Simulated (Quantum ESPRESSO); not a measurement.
A user runs Quantum ESPRESSO on Sr2HfO4 (I4/mmm, 7 atoms in the cell) and asks whether the run is sound. The aim is a self-consistent single point with DFT, PBEsol, plane waves, GBRV 1.5 ultrasoft (PBESOL) pseudopotentials.

Input as run:

```fortran
&control
 calculation = 'scf',
 outdir = './tmp/',
 pseudo_dir = './',
 tprnfor = .true.,
 tstress = .true.,
/
&system
 ibrav = 7,
 celldm(1) = 7.8113908060,
 celldm(3) = 3.125086304707,
 nat = 6,
 ntyp = 3,
 ecutwfc = 40,
 ecutrho = 320,
 occupations = 'smearing',
 smearing = 'gaussian',
 degauss = 0.0036749,
/
&electrons
 conv_thr = 1.0d-10,
/
ATOMIC_SPECIES
Sr    87.6200  sr_pbesol_v1.uspp.F.UPF
Hf   178.4900  hf_pbesol_v1.uspp.F.UPF
O     15.9990  o_pbesol_v1.2.uspp.F.UPF
ATOMIC_POSITIONS crystal
Sr    0.0000000000    0.6473200000    0.6473200000
Sr    0.0000000000    0.3526800000    0.3526800000
Hf    0.0000000000    0.0000000000    0.0000000000
O    -0.5000000000    0.0000000000    0.5000000000
O    -0.5000000000    0.5000000000    0.0000000000
O     0.0000000000    0.8363000000    0.8363000000
O     0.0000000000    0.1637000000    0.1637000000
K_POINTS automatic
6 6 6  0 0 0
```

The program printed (abridged):

```
     G-vector sticks info
     --------------------
     sticks:   dense  smooth     PW     G-vecs:    dense   smooth      PW
     Sum        2559    1265    425                72125    25377    4901

     bravais-lattice index     =            7
     lattice parameter (alat)  =       7.8114  a.u.
   [... lines left out ...]
         1        Sr     tau(   1) = (   0.0000000   0.0000000   2.0229309  )
         2        Sr     tau(   2) = (   0.0000000   0.0000000   1.1021554  )
         3        Hf     tau(   3) = (   0.0000000   0.0000000   0.0000000  )
         4        O      tau(   4) = (  -0.5000000   0.0000000   0.0000000  )
         5        O      tau(   5) = (   0.0000000   0.5000000   0.0000000  )
         6        O      tau(   6) = (   0.0000000   0.0000000   2.6135097  )

     number of k points=    30  Gaussian smearing, width (Ry)=  0.0037
                       cart. coord. in units 2pi/alat
        k(    1) = (   0.0000000   0.0000000   0.0000000), wk =   0.0092593
        k(    2) = (  -0.1666667   0.0000000   0.0533319), wk =   0.0740741
        k(    3) = (  -0.3333333   0.0000000   0.1066637), wk =   0.0740741
   [... 27 lines left out ...]

     Dense  grid:    72125 G-vectors     FFT dimensions: (  80,  80,  80)

     Smooth grid:    25377 G-vectors     FFT dimensions: (  54,  54,  54)

     Initial potential from superposition of free atoms

     starting charge      47.9385, renormalised to      50.0000

     negative rho (up, down):  2.449E-01 0.000E+00
     Self-consistent Calculation

     iteration #  1     ecut=    40.00 Ry     beta= 0.70

     negative rho (up, down):  2.379E-01 0.000E+00

     total energy              =    -395.34551310 Ry
     estimated scf accuracy    <       1.74478126 Ry

     iteration #  2     ecut=    40.00 Ry     beta= 0.70

     negative rho (up, down):  2.412E-01 0.000E+00

     total energy              =    -395.34113712 Ry
     estimated scf accuracy    <       3.42772817 Ry

     iteration #  3     ecut=    40.00 Ry     beta= 0.70

     negative rho (up, down):  2.456E-01 0.000E+00

     total energy              =    -396.08884095 Ry
     estimated scf accuracy    <       0.05805512 Ry

   [... 9 blocks of this kind left out ...]

     iteration # 13     ecut=    40.00 Ry     beta= 0.70

     negative rho (up, down):  2.476E-01 0.000E+00

     total energy              =    -396.10140670 Ry
     estimated scf accuracy    <          3.3E-10 Ry

     iteration # 14     ecut=    40.00 Ry     beta= 0.70

     negative rho (up, down):  2.476E-01 0.000E+00
     End of self-consistent calculation

     the Fermi energy is    10.6789 ev

!    total energy              =    -396.10140670 Ry
     estimated scf accuracy    <          2.8E-11 Ry
     smearing contrib. (-TS)   =      -0.00004903 Ry
     internal energy E=F+TS    =    -396.10135767 Ry

     convergence has been achieved in  14 iterations

     negative rho (up, down):  2.476E-01 0.000E+00

     Forces acting on atoms (cartesian axes, Ry/au):

     atom    1 type  1   force =     0.00000000    0.00000000    0.00475618
     atom    2 type  1   force =     0.00000000    0.00000000    0.00717772
     atom    3 type  2   force =     0.00000000    0.00000000   -0.05704824
     atom    4 type  3   force =    -0.00000000    0.00000000    0.00638987
   [... lines left out ...]
     Total force =     0.066752     Total SCF correction =     0.000004
   [... lines left out ...]

     negative rho (up, down):  2.476E-01 0.000E+00
          total   stress  (Ry/bohr**3)                   (kbar)     P=      -31.38
  -0.00019199   0.00000000   0.00000000          -28.24        0.00        0.00
   0.00000000  -0.00019199  -0.00000000            0.00      -28.24       -0.00
   0.00000000  -0.00000000  -0.00025606            0.00       -0.00      -37.67

   JOB DONE.
```

### Question
Is this run sound? If not, what is wrong?

### Answer
The run is not sound. The fault is an atom count that does not match the list of atoms. The program trusts the stated count: too many runs off the end of the list, too few drops the atoms left over, with only a warning near the top of the log. To fix it, make the count match the list. The run converged in 14 iterations without an error; against the sound input the pressure goes from -6.27 to -3.14 GPa, the largest force goes from 0.164 to 1.467 eV/Å and no clean gap remains on the mesh (levels overlap or are partly filled), against 3.59 eV before. The full log also holds: “Warning: card O     0.0000000000    0.1637000000    0.1637000000 ignored”.

An input that runs soundly differs in these lines (not the only fix; some lines may just follow from the change or write a value another way):
```diff
- nat = 6,
+ nat = 7,
```

With that input, the run converged in 12 iterations: free energy E − TS -5831.9486 eV; top of the valence band (on the code's own zero) 8.02 eV; gap on the k-point mesh 3.59 eV; pressure -6.27 GPa; largest force (vector length) 0.164 eV/Å (DFT, PBEsol, plane waves, GBRV 1.5 ultrasoft (PBESOL) pseudopotentials).

On the sound input: the starting cell comes from a database of computed structures (which also holds hypothetical and non-ambient phases and stackings), without a prior relaxation at this level. Its lattice was rescaled by a random factor within 2.5 % of one. Spin-orbit coupling is off. With a pressure of about -6 GPa the cell is away from its equilibrium volume at this level.
